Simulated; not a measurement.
Unnamed-code run on CaCrO3 (R3c, 10 atoms in the cell): self-consistent single point.

Computed with PBEsol, default PAW files made with PBE (plane waves; the unnamed code).

```xyz
10
Lattice="2.6515 1.5309 4.6683 -2.6515 1.5309 4.6683 0.0000 -3.0617 4.6683" Properties=species:S:1:pos:R:3 pbc="T T T"
Ca     0.0000     0.0000     4.0264
Ca     0.0000     0.0000    11.0290
Cr     0.0000     0.0000     0.1793
Cr     0.0000     0.0000     7.1818
O      1.6055     0.2482     5.8354
O     -1.0177     1.2663     5.8354
O     -0.5878    -1.5145     5.8354
O      0.5878     1.5473     8.1696
O     -1.6339    -0.2645     8.1696
O      1.0460    -1.2827     8.1696
```
Moments meant for the start (each program seeds them in its own way; μB, in the order of the atoms Ca Ca Cr Cr O O O O O O): 0.0 0.0 3.0 3.0 0.0 0.0 0.0 0.0 0.0 0.0.

Reference input (self-consistent single point, DFT, PBEsol, plane waves, default PAW files made with PBE): kpoints.mp_grid.grid = 5 5 5; hamiltonian.xc = pbesol; hamiltonian.pseudopotentials = {kind: paw} (the program's default PAW files); magnetization.spin_polarized = true; scf.occupations.method = cold; scf.occupations.width = 0.136 eV. This run's input differs from it in these lines:

Unnamed-code input:
```diff
@@ -17,3 +17,3 @@
 kpoints:
-  mp_grid: { grid: [5, 5, 5] }
+  mp_grid: { grid: [6, 6, 6] }
 hamiltonian:
@@ -24,3 +24,3 @@
 scf:
-  occupations: { method: cold, width: 0.136 }
+  occupations: { method: cold, width: 0.3 }
 output:
```

Output (repeated stretches shortened):

```
SCF iter   1: F=—  HF=-13661.941960 eV  |F-HF|=—  |Δ(HF+E_count)|=         —  Δρ=6.64e-2 (↑6.64e-2 ↓3.74e-2)  dr2=1.54e1  dr2_m=6.26e-1  M=4.000 μB ∫|m|=4.539 μB  β_m=0.30  ethr=3.10e-3  ⟨swp⟩=7.4  Hψ=14833  notcnv=0
Mixer restart at iter 1: flushing history
all-band conjugate gradients solve this SCF's bands
preconditioner: auto → Kerker (q_TF=auto, 2.594 Å⁻¹)
spin=Collinear: Kerker preconditioning applied to the charge; magnetization (m = ρ↑ − ρ↓) channel mixes plain (no charge-response kernel on spin).
   [... lines left out ...]
SCF iter  14: F=—  HF=-13658.449665 eV  |F-HF|=—  |Δ(HF+E_count)|=   5.89e-6  S|Δr|=    0.00e0  Δρ=2.44e-5 (↑2.44e-5 ↓1.60e-5)  dr2=1.27e-6  dr2_m=8.73e-8  M=4.000 μB ∫|m|=4.536 μB  β_m=0.87  ethr=1.63e-8  ⟨swp⟩=2.0  Hψ=5627  notcnv=0  defer=260
SCF iter  15: F=-13658.449665 eV  HF=-13658.449665 eV  |F-HF|=1.95e-8  |Δ(HF+E_count)|=   8.02e-8  S|Δr|=    0.00e0  Δρ=3.48e-6 (↑3.48e-6 ↓2.73e-6)  dr2=4.53e-8  dr2_m=5.04e-10  M=4.000 μB ∫|m|=4.536 μB  ethr=1.19e-10  ⟨swp⟩=11.0  Hψ=17723  notcnv=0
SCF 1 converged in 15 iterations: F = -13658.449665 eV  dr2 = 4.53e-8
Stability not checked (fill_not_monotonic)
Magnetization: 4.0000 μB (44.0000 up, 40.0000 down)
Absolute magnetization: 4.5425 μB (∫|ρ↑−ρ↓|, with the PAW one-centre terms)
Spin contamination: 0.1531 ħ² per cell (⟨S²⟩ above its minimum at these occupations)
Per-site moments (μB) at R_I (Å): [(0.002304475310464822, 0.878440395720908), (0.0023044753104647245, 0.878440395720908), (1.7187209475279064, 0.7950931873814258), (1.7187209475279057, 0.7950931873814256), (-0.033951337997843445, [...]
Free energy (F): -13658.449665 eV
Internal energy: -13658.383466 eV  (E = F + TS)
   [... lines left out ...]
Fermi energy:    9.302656 eV
   [... lines left out ...]
  atom  10  O      0.57323729     1.89521883    -0.38386555
--- Stress (GPa, compression-positive) ---
       -5.042457       0.000000       0.000000
        0.000000      -5.042457       0.000000
        0.000000       0.000000     -16.977864
  P = ⅓ Tr σ = -9.0209 GPa (-90.209 kbar)
  The stress holds the Pulay correction. Without it, at fixed plane waves, as pw.x and ABINIT print it: P = -9.7060 GPa
```

The run converged in 15 iterations. Against the reference run the free energy goes down by 2.9 meV/atom, the pressure moves little (-9.11 to -9.02 GPa), the largest force moves little (2.012 to 2.017 eV/Å) and the size of the net moment stays at 0.40 μB/atom.

The starting cell was generated: these elements placed on a structure prototype, without a prior relaxation; it need not be a known phase or ordering of this composition. The magnetic order is the one reached from the typed start; others were not searched systematically. With a pressure of about -9 GPa the cell is away from its equilibrium volume at this level. Forces in this geometry exceed 1 eV/Å. The unnamed code's pressure includes its estimate of the finite-basis (Pulay) stress. Without the estimate this run gives -9.71 GPa.

Cost on one core of a shared machine: roughly 50 s.
